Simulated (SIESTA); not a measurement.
Converging the k-point mesh: MgO (I4mm, 2 atoms in the cell)

```
MgO
1.0
    0.00000     2.09869     2.09869
    2.09869     0.00000     2.09869
    2.09869     2.09869     0.00000
Mg O
1 1
Direct
  0.01191   0.01191   0.98809
  0.50000   0.50000   0.50000
```

Method of the run: GGA PBE, numerical atomic orbitals DZP, PseudoDojo PBE standard norm-conserving potentials (rewritten from UPF to PSML) (SIESTA 5.4.2).

Base settings: XC.functional = GGA; XC.authors = PBE; potentials = PseudoDojo PBE standard; PAO.BasisSize = DZP; PAO.EnergyShift = 0.01 Ry; MeshCutoff = 350 Ry; kgrid.MonkhorstPack = 7 7 7; OccupationFunction = FD; ElectronicTemperature = 0.02 eV; MaxSCFIterations = 150.

The second cell is the first with its lattice scaled by 0.98.

Only quantities that move along the ladder and can be compared are tabulated.

Core times come from one kind of shared machine, to one figure; runs under 30 s give none.

The starting cell has typed, rounded lattice constants, without a prior relaxation at this level. Its lattice was rescaled by up to half a per cent. One atom was moved a little off its site on purpose. Values carry the incompleteness of an atom-centred basis. In the base run, with a pressure of about 7 GPa the cell is away from its equilibrium volume at this level.

Steps (kgrid.MonkhorstPack): 2 2 2; 3 3 3; 4 4 4; 5 5 5; 6 6 6; 7 7 7; 8 8 8; 9 9 9; 10 10 10; 12 12 12; 13 13 13; 14 14 14; 16 16 16; 17 17 17; 19 19 19; 21 21 21; 24 24 24; 26 26 26; 29 29 29.

### Question
What is the coarsest kgrid.MonkhorstPack that holds the pressure within 0.1 GPa of the last step, with all finer ones?

### Answer
4 4 4; the step before is off by 0.77 GPa.

### Question
What is the coarsest kgrid.MonkhorstPack that holds the forces within 0.005 eV/Å of the last step, with all finer ones?

### Answer
3 3 3; the step before is off by 0.009 eV/Å.

| kgrid.MonkhorstPack | free energy less the last step's (meV/atom) | energy of the compressed cell less the first (meV/atom) | pressure (GPa) | largest difference of a force vector from the last step's (eV/Å) | gap on the mesh (eV) | core time / last (rough) |
|---|---|---|---|---|---|---|
| 2 2 2 | 423.08 | 59.55 | 10.46 | 0.009 | 4.464 | – |
| 3 3 3 | 41.96 | 45.39 | 7.34 | 0.004 | 4.677 | – |
| 4 4 4 | 8.26 | 41.96 | 6.51 | 0.001 | 4.710 | – |
| 5 5 5 | 1.17 | 42.20 | 6.59 | 0.001 | 4.719 | – |
| 6 6 6 | 0.45 | 42.11 | 6.57 | 0.000 | 4.720 | – |
| 7 7 7 | 0.06 | 42.13 | 6.57 | 0.000 | 4.721 | – |
| 8 8 8 | 0.04 | 42.12 | 6.57 | 0.000 | 4.721 | – |
| 9 9 9 | 0.01 | 42.12 | 6.57 | 0.000 | 4.721 | – |
| 10 10 10 | 0.01 | 42.12 | 6.57 | 0.000 | 4.721 | – |
| 12 12 12 | 0.00 | 42.12 | 6.57 | 0.000 | 4.721 | 0.09 |
| 13 13 13 | 0.00 | 42.12 | 6.57 | 0.000 | 4.721 | 0.09 |
| 14 14 14 | 0.00 | 42.12 | 6.57 | 0.000 | 4.721 | 0.09 |
| 16 16 16 | 0.00 | 42.12 | 6.57 | 0.000 | 4.721 | 0.2 |
| 17 17 17 | 0.00 | 42.12 | 6.57 | 0.000 | 4.721 | 0.2 |
| 19 19 19 | 0.00 | 42.12 | 6.57 | 0.000 | 4.721 | 0.2 |
| 21 21 21 | 0.00 | 42.12 | 6.57 | 0.000 | 4.721 | 0.3 |
| 24 24 24 | 0.00 | 42.12 | 6.57 | 0.000 | 4.721 | 0.6 |
| 26 26 26 | 0.00 | 42.12 | 6.57 | 0.000 | 4.721 | 0.6 |
| 29 29 29 | 0.00 | 42.12 | 6.57 | 0.000 | 4.721 | 1 |

The energy difference between the two cells stays within 1 meV/atom of the last step's from 4 4 4 on, the total only from 6 6 6 on: much of the error is common to both cells and cancels.
